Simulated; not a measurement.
Sn on a cation site across 3 hosts. The numbers are results of PBE, PAW (plane waves to 420 eV), not measurements. Charged cells are image-corrected; levels hold to tenths of an eV, spin–orbit coupling is left out, only levels at least 0.1 eV inside the gap count, hosts with a level within 0.25 eV of an edge are left out, and each defect is the lowest state found from one start.

```
host                        site at the start     sites, k-points  gap (eV)  localised charge states  levels above the VBM (eV)
--------------------------  -----------------  ------------------  --------  -----------------------  -------------------------
metastable anatase TiO2           the Ti site  108, 2×2×2 shifted      2.13                        0         none; 0 throughout
metastable zinc-blende GaN        the Ga site   64, 2×2×2 shifted      1.54                       +1        none; +1 throughout
4H silicon carbide             the Si(k) site   96, 2×2×2 shifted      2.23                        0         none; 0 throughout
```

No host shows a level in the gap.
